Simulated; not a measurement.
Si vacancy + N on the C site + N on the C site (V_Si+N_C+N_C) in 4H silicon carbide (the name describes the start): geometries relaxed with PBE, evaluated (PAW, plane waves to 420 eV, 500 eV under r2SCAN) with PBE, r2SCAN.

Set-up: 96-site cell; 2×2×2 shifted k-points; start: the Si(k) site; C(h) 1.89 Å away; C(k) 1.90 Å away, along c; neutral cell from a start at 0 μB for PBE and at 2 μB for r2SCAN, so the two columns may differ in spin state and slightly in geometry; charged states image-corrected; not converged in cell size; relaxed from one start, so a lower configuration may exist; flagged in the runs: a host whose relaxation on this sampling wasn't shown to rest.

| quantity | PBE | r2SCAN |
|---|---|---|
| host gap (eV) | 2.23 | 2.59 |
| ε(0/−1) above the VBM (eV) | 0.98 | not settled |
| neutral formation energy against graphite, N2 molecule in a box, silicon (eV) | 1.66 | 1.40 |
| largest moment on one atom at charge 0 (μB) | 0.32 | 0.39 |

PBE narrows the gap by 0.36 eV against r2SCAN.

The program is a code for electronic structure.
